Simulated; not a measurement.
```
Tl
1.0
    3.59194     0.00000     0.00000
   -1.79597     3.11071     0.00000
    0.00000     0.00000    39.48972
Tl
14
Cartesian
  0.00000   0.00000   0.02760
  0.00000   2.07381   2.82594
  0.00000   0.00000   5.64139
  0.00000   2.07381   8.45683
  0.00000   0.00000  11.25518
  0.00000   2.07381  14.07121
  0.00000   4.14762  16.95642
  0.00000   0.00000  19.77246
  0.00000   4.14762  22.57080
  0.00000   0.00000  25.38625
  0.00000   4.14762  28.20169
  0.00000   0.00000  31.00004
  0.00000   4.14762  33.81607
  0.00000   2.07381  36.70128
```

Level of theory: PBE (plane waves to 420 eV, PAW). Spin–orbit coupling is left out, though Tl is heavy; its effect on the fault energy was not tested. Its k-point mesh 27×27×3, Fermi–Dirac width 0.1 eV.

Task: This stack holds a planar fault. Which, and at what energy?

Result: 2 × I2 fault in 2H of Tl, layers hhhhhcchhhhhcc; about 70 mJ/m² each.
